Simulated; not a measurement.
A computed series for Cu: response to strain

Take Cu in the fcc (Cu type) structure (space group Fm-3m, No. 225; a = 3.6299 Å; relaxed with 0.1 eV smearing) as the base. Axes: x, y, z lie along the cube axes.

Strains are applied to the cell and any free atomic positions relax.

Calculations: PBE, scalar-relativistic without spin-orbit coupling.

Notes on the quantities. energy relative to the base: free energy F; pressure: mean of the normal stresses, compression positive.

```tsv
variant	energy relative to the base	pressure	volume per atom
base	0 meV/atom	0.0 GPa	11.96 Å³
tensor shear ε_xy = +2.00 %	+4.7 meV/atom	0.3 GPa	11.95 Å³
tensor shear ε_xy = +0.57 %	+0.4 meV/atom	0.0 GPa	11.96 Å³
tensor shear ε_xy = +0.29 %	+0.1 meV/atom	0.0 GPa	11.96 Å³
tensor shear ε_xy = +0.86 %	+0.9 meV/atom	0.0 GPa	11.96 Å³
tensor shear ε_xy = +1.71 %	+3.4 meV/atom	0.2 GPa	11.95 Å³
tensor shear ε_xy = +1.43 %	+2.4 meV/atom	0.1 GPa	11.95 Å³
tensor shear ε_xy = +1.14 %	+1.5 meV/atom	0.1 GPa	11.96 Å³
```

Whether these cells are dynamically stable was not tested. The final runs are not spin-polarised.
